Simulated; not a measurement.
AlB2-type AlB₂, treated with PBEsol (PAW).

Run with plane-wave cutoff 520 eV, 24×24×18 k mesh (along the axes of the cell as run), Fermi–Dirac smearing 0.05 eV, scalar-relativistic PAW data made under PBE.

Shape and atoms are relaxed at each volume.

Pressure at four volumes; x = ln(V/8.469 Å³). One pressure is withheld.

| V (Å³/atom) | x | P (GPa) |
|---|---|---|
| 8.131 | -0.0407 | 8.14 |
| 8.469 | 0.0000 | 0.00 |
| 8.639 | 0.0199 | -3.52 |
| 8.808 | 0.0392 | ? |

Question: Pass a parabola P(x) through the three rows shown, estimate the bulk modulus and its pressure derivative near zero pressure, and predict the withheld pressure.

Answer: Slopes between the rows: (0.00 − (8.14))/(0.0000 − (-0.0407)) = -200.00 and (-3.52 − (0.00))/(0.0199 − (0.0000)) = -176.88 GPa. Their difference over the span 0.0606 is c = 23.12/0.0606 = 381.5 GPa, so P(x) = 8.14 + (-200.00)(x − (-0.0407)) + 381.5 (x − (-0.0407))(x − (0.0000)). At the middle row B = −dP/dx = −[-200.00 + 381.5 × 0.0407] = 184.5 GPa, and B′ = dB/dP = 2c/B = 4.1. At x = 0.0392 the parabola gives -6.65 GPa; the run gives -6.70 GPa. The Birch–Murnaghan fit to the energies at all volumes has B0 = 184 GPa and B′ = 3.9.

Measured, for comparison: bulk modulus 170 ± 1 GPa (300 K, no zero-point or thermal correction, Al-deficient sample, Al0.89B2; as tabulated in Loa et al. (2002), arXiv:cond-mat/0206051). Computed (rounded) less measured: bulk modulus +8 %. A static lattice is as a rule a little smaller and stiffer than an uncorrected measurement, which narrows the difference in the bulk modulus and would widen misses of the other sign.

Note: the bulk modulus comes from volumes at which shape and atoms were relaxed.
